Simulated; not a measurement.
```xyz
24
Lattice="4.2147 0.0000 0.0000 0.0000 4.2147 0.0000 0.0000 0.0000 34.3338" Properties=species:S:1:pos:R:3 pbc="T T T"
Al     0.0000     0.0000    -0.0335
As     2.1074     0.0000     1.3338
Al     2.1074     2.1074     2.7052
As     0.0000     2.1074     4.0801
Al     0.0000     0.0000     5.4535
As     2.1074     0.0000     6.8273
Al     2.1074     2.1074     8.2012
As     0.0000     2.1074     9.5749
Al     0.0000     0.0000    10.9495
As     2.1074     0.0000    12.3240
Al     2.1074     2.1074    13.7004
As     0.0000     2.1074    15.0509
In     0.0000     0.0000    16.6640
P      2.1074     0.0000    18.1531
In     2.1074     2.1074    19.6443
P      0.0000     2.1074    21.1326
In     0.0000     0.0000    22.6215
P      2.1074     0.0000    24.1103
In     2.1074     2.1074    25.5990
P      0.0000     2.1074    27.0880
In     0.0000     0.0000    28.5763
P      2.1074     0.0000    30.0654
In     2.1074     2.1074    31.5531
P      0.0000     2.1074    33.0594
```

Levels used, each named beside its values: PBE (plane waves to 420 eV, PAW); HSE06 (plane waves to 420 eV, PAW). Geometries and values that name no level are of the first. Scalar-relativistic, without spin–orbit coupling; PBE gaps are too small against experiment. Its k-point mesh 6×6×1, Fermi–Dirac width 0.01 eV. HSE06 ran on meshes of its own (5×5×4); its edges and gaps are taken over the mesh and over extra points off it, mostly where PBE has its edges.

Question: This cell holds two materials in layers. Name them, and give its gap and band alignment.

Answer: A (001) superlattice of 6 double layers of AlAs and 6 of InP (both in the zinc blende type), in-plane lattice that of InP; the cell holds Al6As6In6P6; its two interfaces are unlike, and offsets are their mean. Offsets are the edge of InP less that of AlAs.
strain of bulk AlAs held on this lattice, in plane and along the normal: +4.05 %, then -4.01 %
PBE gap of the superlattice over the mesh and listed points off it: 0.77 eV
valence offset, InP less AlAs (PBE): -0.06 eV
conduction offset, InP less AlAs (PBE): -0.75 eV
valence offset, InP less AlAs (HSE06 edges on the PBE line-up): -0.05 eV
conduction offset, InP less AlAs (HSE06 edges on the PBE line-up): -0.59 eV
